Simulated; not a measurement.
A (111) superlattice of 4 double layers of MgS and 5 of MgSe (both in the zinc blende type), in-plane lattice that of MgSe; the cell holds Mg9S4Se5 (MgS and MgSe held in this type, which need not be the stable form). The layers are 12.7 Å (MgS) and 17.3 Å (MgSe) thick, and the averaged potential energy of an electron has a slope of +1.8 MV/cm × e in MgS.

Method: PBE (plane waves to 420 eV, PAW). Scalar-relativistic, without spin–orbit coupling. Its k-point mesh 9×9×1, Fermi–Dirac width 0.01 eV.

Question: What slope does periodicity ask of MgSe, and what drop builds up across MgS?

Answer: The potential must return over a period, so the slope in MgSe is −(+1.8) × 12.7 / 17.3 = -1.3 MV/cm × e if the steps at the two interfaces cancel; the supercell shows -1.3. The drop across MgS is 0.23 eV.
